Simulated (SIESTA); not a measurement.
**Short convergence ladders for Cd (P6_3/mmc, 2 atoms in the cell)**

```
CELL_PARAMETERS angstrom
      1.48553    -2.57301     0.00000
      1.48553     2.57301     0.00000
      0.00000     0.00000     5.60314
ATOMIC_POSITIONS crystal
  Cd 0.33333 0.66667 0.25000
  Cd 0.66667 0.33333 0.75000
```

Base method: SIESTA with GGA PBE, numerical atomic orbitals DZP, PseudoDojo PBE standard norm-conserving potentials (rewritten from UPF to PSML).

Base settings: XC.functional = GGA; XC.authors = PBE; potentials = PseudoDojo PBE standard; PAO.BasisSize = DZP; PAO.EnergyShift = 0.005 Ry; MeshCutoff = 300 Ry; kgrid.MonkhorstPack = 9 9 4; OccupationFunction = MP; OccupationMPOrder = 0; ElectronicTemperature = 0.1 eV.

Core times come from one kind of shared machine, to one figure; runs under 30 s give none.

**The force threshold of a relaxation**

On Cd (P-3m1, 2 atoms in the cell): one atom moved by 0.15 angstrom.

In this ladder: MD.TypeOfRun = Broyden; MD.Steps = 40.

The mesh stays at the base's, so the ladder's end is converged at best in this setting alone.

Only quantities that move along the ladder and can be compared are tabulated.

| MD.MaxForceTol | free energy less the last step's (meV/atom) | largest force left (eV/Å) | relaxation steps | core time / last (rough) |
|---|---|---|---|---|
| 0.2 eV/Ang | 0.08 | 0.0325 | 3 | 0.6 |
| 0.1 eV/Ang | 0.08 | 0.0325 | 3 | 0.5 |
| 0.05 eV/Ang | 0.08 | 0.0325 | 3 | 0.5 |
| 0.03 eV/Ang | 0.01 | 0.0066 | 4 | 0.5 |
| 0.02 eV/Ang | 0.01 | 0.0066 | 4 | 0.6 |
| 0.01 eV/Ang | 0.01 | 0.0066 | 4 | 0.6 |
| 0.005 eV/Ang | 0.01 | 0.0037 | 7 | 0.9 |
| 0.002 eV/Ang | 0.00 | 0.0014 | 9 | 1.0 |
| 0.001 eV/Ang | 0.00 | 0.0003 | 12 | 1 |

Coarsest MD.MaxForceTol that holds the largest force left within 0.01 eV/Å of the last step, with all finer ones: 0.03 eV/Ang; the step before is off by 0.032 eV/Å.

Coarsest MD.MaxForceTol that holds the free energy within 0.05 meV/atom of the last step, with all finer ones: 0.03 eV/Ang; the step before is off by 0.08 meV/atom.

**The size of a vacancy's supercell**

On Cd (P6_3/mmc, 2 atoms in the cell), and larger cells.

Steps: 1 x 1 x 1 supercell, one Cd atom taken out, nothing relaxed; 2 x 1 x 1 supercell, one Cd atom taken out, nothing relaxed; and so on, with the mesh thinned in proportion.

Only quantities that move along the ladder and can be compared are tabulated.

```csv
atoms,unrelaxed vacancy energy (eV),core time / last (rough)
2,0.531,–
4,0.712,–
8,1.074,0.3
16,1.078,0.5
24,0.791,1
```

Smallest size that holds the unrelaxed vacancy energy within 0.1 eV: not settled: the last two steps still differ by 0.29 eV, over half the tolerance, so the ladder does not show it.

On the base run: the starting cell has typed, rounded lattice constants, without a prior relaxation at this level. Its lattice was rescaled by up to half a per cent. Values carry the incompleteness of an atom-centred basis.
